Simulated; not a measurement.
Start of a relaxation of (InAs)4/(CdS)4 wurtzite (10-10) superlattice on InAs (InAs held in this type, which need not be the stable form):

```
CELL_PARAMETERS angstrom
      4.36776     0.00000     0.00000
      0.00000     7.17174     0.00000
      0.00000     0.00000    29.29975
ATOMIC_POSITIONS crystal
  In 0.00000 0.00000 0.00000
  As 0.00000 0.37600 0.00000
  In 0.50000 0.50000 0.04300
  As 0.50000 0.87600 0.04300
  In 0.50000 0.00000 0.12901
  As 0.50000 0.37600 0.12901
  In 0.00000 0.50000 0.17202
  As 0.00000 0.87600 0.17202
  In 0.00000 0.00000 0.25803
  As 0.00000 0.37600 0.25803
  In 0.50000 0.50000 0.30103
  As 0.50000 0.87600 0.30103
  In 0.50000 0.00000 0.38704
  As 0.50000 0.37600 0.38704
  In 0.00000 0.50000 0.43005
  As 0.00000 0.87600 0.43005
  Cd 0.00000 0.00000 0.51338
  S  0.00000 0.37600 0.51338
  Cd 0.50000 0.50000 0.55371
  S  0.50000 0.87600 0.55371
  Cd 0.50000 0.00000 0.63437
  S  0.50000 0.37600 0.63437
  Cd 0.00000 0.50000 0.67470
  S  0.00000 0.87600 0.67470
  Cd 0.00000 0.00000 0.75535
  S  0.00000 0.37600 0.75535
  Cd 0.50000 0.50000 0.79568
  S  0.50000 0.87600 0.79568
  Cd 0.50000 0.00000 0.87634
  S  0.50000 0.37600 0.87634
  Cd 0.00000 0.50000 0.91667
  S  0.00000 0.87600 0.91667
```

Method: PBE (plane waves to 420 eV, PAW). No spin–orbit coupling. Its k-point mesh 7×5×1, Fermi–Dirac width 0.01 eV.

Held fixed: cell quantities a, b, angles; free forces relaxed under 0.02 eV/Å.

### Question
What does it relax into, and how much energy is released?

### Answer
The energy falls by 0.139 eV, and the end has space group Pmc2_1, which the start had and the run cannot lower.

```
CELL_PARAMETERS angstrom
      4.36776     0.00000     0.00000
      0.00000     7.17174     0.00000
      0.00000     0.00000    29.07545
ATOMIC_POSITIONS crystal
  In 0.00000 0.99667 0.99910
  As 0.00000 0.36801 0.99908
  In 0.50000 0.48209 0.04313
  As 0.50000 0.85880 0.03999
  In 0.50000 0.98715 0.12680
  As 0.50000 0.36124 0.12999
  In 0.00000 0.48696 0.17308
  As 0.00000 0.86138 0.17032
  In 0.00000 0.98696 0.25697
  As 0.00000 0.36138 0.25973
  In 0.50000 0.48715 0.30325
  As 0.50000 0.86124 0.30006
  In 0.50000 0.98209 0.38692
  As 0.50000 0.35880 0.39006
  In 0.00000 0.49667 0.43095
  As 0.00000 0.86801 0.43097
  Cd 0.00000 0.00946 0.51503
  S  0.00000 0.38346 0.51578
  Cd 0.50000 0.52113 0.55403
  S  0.50000 0.88551 0.55426
  Cd 0.50000 0.01737 0.63652
  S  0.50000 0.38589 0.63637
  Cd 0.00000 0.51747 0.67397
  S  0.00000 0.88540 0.67352
  Cd 0.00000 0.01747 0.75608
  S  0.00000 0.38540 0.75653
  Cd 0.50000 0.51737 0.79353
  S  0.50000 0.88589 0.79368
  Cd 0.50000 0.02113 0.87602
  S  0.50000 0.38551 0.87578
  Cd 0.00000 0.50946 0.91502
  S  0.00000 0.88346 0.91426
```
